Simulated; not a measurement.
The reference is MgS in the rock salt structure (space group Fm-3m, No. 225; a = 5.230 Å). Axes: x, y, z lie along the cube axes.

Computed with an electronic-structure code, PBE, PAW, cutoff 420 eV, no SOC.

For the base:

| Item | Result |
|---|---|
| Valence-band top at Γ | 0.00, 0.00, 0.00 eV |
| Band gap | 2.76 eV |

Modification: tensor shear ε_xy = +1.43 % (engineering shear γ = 0.0286); the atoms relax in the strained cell.

Q: Predict the new stress.

A: The stress (xx, yy, zz, yz, xz, xy; compression positive) is (0.04, 0.04, -0.03, 0.00, 0.00, -1.55) GPa.

Q: Predict the new valence-band top at Γ.

A: The valence-band top at Γ (three highest levels, from the VBM) goes from 0.00, 0.00, 0.00 eV to 0.00, -0.13, -0.26 eV.

Q: How does this affect the energy relative to the base?

A: The energy increases by 2.5 meV/atom.

Q: How does this affect the band gap?

A: The band gap decreases by 0.16 eV to 2.60 eV.

Whether these cells are dynamically stable was not tested.
